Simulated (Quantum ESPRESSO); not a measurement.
# Refining one setting for YMg14Zr (Amm2, 16 atoms in the cell)

```
YMg14Zr
1.0
   10.35672     0.00000     0.00000
    0.00000     3.22011     5.67947
    0.00000    -3.22011     5.67947
Y Mg Zr
1 14 1
Direct
  0.50000   0.16623   0.16623
  0.00000   0.16690   0.16690
  0.00000   0.66711   0.66711
  0.50000   0.16813   0.66737
  0.50000   0.66737   0.16813
  0.00000   0.16625   0.66705
  0.00000   0.66705   0.16625
  0.24689   0.33685   0.82939
  0.75311   0.82939   0.33685
  0.75311   0.33685   0.82939
  0.24689   0.82939   0.33685
  0.24686   0.33497   0.33497
  0.75314   0.33497   0.33497
  0.25181   0.83237   0.83237
  0.74819   0.83237   0.83237
  0.50000   0.66379   0.66379
```

Method: PBEsol, SSSP 1.1.2 efficiency (PBE) pseudopotentials (plane waves; Quantum ESPRESSO).

The starting cell comes from a database of computed structures (which also holds hypothetical and non-ambient phases and stackings), without a prior relaxation at this level.

Held fixed: ecutwfc = 40 Ry; ecutrho = 320 Ry; occupations = smearing; smearing = fd; degauss = 0.0073499 Ry; input_dft = pbesol; potentials = {Y: Y_pbe_v1.uspp.F.UPF, Mg: Mg.pbe-n-kjpaw_psl.0.3.0.UPF, Zr: Zr_pbe_v1.uspp.F.UPF}; conv_thr = 1e-10 Ry.

ΔF is the free energy per atom less that of the last row (automatic 4 7 7 1 1 1).

| K_POINTS | ΔF (meV/atom) | pressure (GPa) | largest force (eV/Å) | k-points | plane waves |
|---|---|---|---|---|---|
| automatic 1 1 1 1 1 1 | -119.9 | -1.74 | 0.417 | 1 | 10888 |
| automatic 1 2 2 1 1 1 | -36.0 | -1.01 | 0.137 | 2 | 10920 |
| automatic 2 3 3 1 1 1 | 3.8 | -0.91 | 0.134 | 4 | 10944 |
| automatic 2 4 4 1 1 1 | 4.0 | -0.95 | 0.154 | 6 | 10943 |
| automatic 3 4 4 1 1 1 | 1.39 | -0.99 | 0.160 | 12 | 10942 |
| automatic 3 5 5 1 1 1 | -0.89 | -1.00 | 0.120 | 18 | 10946 |
| automatic 3 6 6 1 1 1 | -0.15 | -0.99 | 0.137 | 24 | 10956 |
| automatic 4 7 7 1 1 1 | 0.00 | -0.99 | 0.128 | 32 | 10949 |

Energy within 10 meV/atom of the last row: from K_POINTS = automatic 2 3 3 1 1 1 on; the one before it is off by 36 meV/atom.

Pressure within 0.05 GPa of the last row: from K_POINTS = automatic 2 4 4 1 1 1 on; the one before it is off by 0.082 GPa. The value it settles on is -0.99 GPa at this level of theory and with the other settings as held.
